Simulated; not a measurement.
BiOF with two functionals, pressure 3 GPa

Base system: BiOF (space group P4/nmm, No. 129; a = 3.8006 Å, c = 6.2407 Å).

(Cell as relaxed with PBE.)

Levels (PAW): PBE (420 eV, no spin-orbit coupling); PBEsol (420 eV, no spin-orbit coupling).

Each level relaxes its own structure.

```
base                      PBE    PBEsol
-------------------  --------  --------
volume per atom      15.02 Å³  14.34 Å³
lattice parameter a  380.1 pm  373.7 pm
band gap              3.15 eV   3.17 eV
```

Now apply this change: cell and atoms relaxed at a pressure of 3 GPa.

```json
[
 {"quantity": "shift of the gap caused by the change", "PBE": "+0.10 eV", "PBEsol": "+0.09 eV"},
 {"quantity": "lattice parameter a", "PBE": "376.5 pm", "PBEsol": "370.6 pm"},
 {"quantity": "gap character", "PBE": "direct at Z", "PBEsol": "direct at Z"},
 {"quantity": "electron mass", "PBE": "1.0 mₑ along k, 0.42 mₑ across (at Z)", "PBEsol": "0.86 mₑ along k, 0.41 mₑ across (at Z)"}
]
```

PBE's lattice parameter a lies 5.9 pm above PBEsol's (1.6 %); the two agree on the gap character. Neither level is exact; PBEsol is the comparison here, not a measurement.

Spin-orbit coupling, missing from the scalar runs, can matter with Bi. Load acts through the strain it causes; cell and atoms are relaxed under it. Masses are band curvatures over ±0.01 Å⁻¹ around the edge. Along k means along the line from Γ to the band edge. Whether these cells are dynamically stable was not tested.
